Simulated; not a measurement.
**By hand: energy of one form of TaN over another**

We look at the energy of one form of TaN over another. The value is E(A) − E(B), in meV per atom.

A: TaN (rock salt, Fm-3m), 2 atoms in the cell; metallic (partly filled levels) with PBE. Conventional cell: a = b = c = 4.417 Å, α = β = γ = 90.00°.

B: TaN (P-6m2), 2 atoms in the cell; this is a cell whose start was taken from, or built on, an entry of a structure database, and that this text hasn't matched to a measured one; metallic (partly filled levels) with PBE.
```
CELL_PARAMETERS angstrom
      0.00000     0.00000     2.89785
      2.95014     0.00000     0.00000
     -1.47507     2.55490     0.00000
ATOMIC_POSITIONS crystal
  N  0.00000 0.00000 0.00000
  Ta 0.50000 0.33333 0.66667
```

Setting: static, neutral cells (PAW) whose structures rest at the PBE level. The program runs with its default PAW set. Other levels take these structures. The lattices are those relaxed with PBE, so at other levels the solids can be strained, which adds to the spread. A dispersion term (D3(BJ), or D4 for r2SCAN) was computed beside these levels and is taken off wherever the name lacks it. The PAW files were made for PBE and serve at the other functionals too. Space groups of crystals are read within 0.01 Å. The runs are scalar-relativistic, without spin-orbit coupling. No phonons were computed, so the higher form may be unstable once its symmetry is let go.

Total energies of the cells in eV, at zero smearing width. They compare only within one column; the weights balance every element.

```
cell                atoms  weight           PBE        PBEsol
------------------  -----  ------  ------------  ------------
A: TaN (rock salt)      2      +1  -10317.91604  -10187.03892
B: TaN (P-6m2)          2      −1  -10318.52941  -10187.62649
```

PBE: (-10317.91604) − (-10318.52941) = 0.613 eV; dividing by 2 atoms gives 307 meV/atom.

PBEsol: (-10187.03892) − (-10187.62649) = 0.588 eV; dividing by 2 atoms gives 294 meV/atom.

What follows from the PBE value: Against the thermal energy at 300 K, k_BT = 25.9 meV, the difference of 306.7 meV per atom is 12 k_BT. To turn the order at 1000 K, where k_BT = 86.2 meV, the higher one would need 3.6 k_B per atom more entropy.
